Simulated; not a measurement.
A geometry from early in the relaxation of a constructed model of the (111) surface of fcc Cu, (√3x√3)R30°, one Cu adatom (bottom of the slab: a bare face, its two planes held).

```
CELL_PARAMETERS angstrom
      3.85020     2.22291     0.00000
     -3.85020     2.22291     0.00000
      0.00000     0.00000    29.00000
ATOMIC_POSITIONS crystal
  Cu 0.00000 0.66667 0.27918
  Cu 0.33333 0.33333 0.27918
  Cu 0.66667 0.00000 0.27918
  Cu 0.00000 0.33333 0.35145
  Cu 0.33333 0.00000 0.35145
  Cu 0.66667 0.66667 0.35145
  Cu 0.00000 0.99979 0.42378
  Cu 0.33312 0.66667 0.42378
  Cu 0.66688 0.33354 0.42378
  Cu 0.00000 0.66667 0.49637
  Cu 0.33333 0.33333 0.49618
  Cu 0.66667 0.00000 0.49618
  Cu 0.00000 0.33276 0.56872
  Cu 0.33390 0.00057 0.56872
  Cu 0.66610 0.66667 0.56872
  Cu 0.00000 0.00026 0.64114
  Cu 0.33359 0.66667 0.64114
  Cu 0.66641 0.33307 0.64114
  Cu 0.00000 0.66667 0.71410
```

Set-up: 19 atoms, 12.8 Å thick at the start with caps and adatoms (thin: gaps and levels are the slab's own); mesh 10x10x1; 0.1 eV smearing; dipole correction on; one frame; start symmetry kept, larger cells not searched; no spin, no spin-orbit, no U.

**Question.** Which of the free atoms feel forces over three tenths of the largest in PBE, and what are they? Held atoms (counted from 1): 1, 2, 3, 4, 5, 6.

**Answer.** 

```csv
atom,Fx (eV/Å),Fy,Fz
Cu19,0.00,0.00,-1.18
```
